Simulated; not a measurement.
## MoSi2, response to strain

Base system: MoSi2 (space group I4/mmm, No. 139; a = 3.2168 Å, c = 7.8746 Å; relaxed with 0.1 eV smearing). Axes: x, y, z lie along a, b, c of the conventional cell.

Strains are applied to the cell and any free atomic positions relax; under biaxial strain the out-of-plane vector relaxes too.

Levels (PAW): PBE (420 eV, scalar-relativistic without spin-orbit coupling); r2SCAN (500 eV, without spin-orbit coupling); PBE+SOC (420 eV, noncollinear with spin-orbit coupling).

Pressures by level, all at the geometries relaxed with PBE:

```tsv
case	PBE	r2SCAN	PBE+SOC
base	0.0 GPa	-3.6 GPa	0.0 GPa
biaxial strain +0.84 %, plane normal [001], relaxed out of plane	-2.5 GPa	…	-2.5 GPa
biaxial strain +3.64 %, plane normal [001], relaxed out of plane	-9.7 GPa	…	-9.7 GPa
uniaxial strain ε_xx = +0.47 %	-0.9 GPa	…	-0.9 GPa
uniaxial strain ε_xx = +1.91 %	-3.5 GPa	-7.1 GPa	-3.5 GPa
uniaxial strain ε_xx = +5.48 %	-9.1 GPa	-12.5 GPa	-9.1 GPa
```

**Question.** Complete the table.

**Answer.** 
- biaxial strain +0.84 %, plane normal [001], relaxed out of plane, r2SCAN: -6.1 GPa
- biaxial strain +3.64 %, plane normal [001], relaxed out of plane, r2SCAN: -13.1 GPa
- uniaxial strain ε_xx = +0.47 %, r2SCAN: -4.5 GPa

Single points use the geometry relaxed with PBE. Their cutoffs differ, which shifts pressures a little. Differences between runs with and without spin-orbit coupling are approximate. Whether these cells are dynamically stable was not tested. The runs without spin-orbit coupling are not spin-polarised.
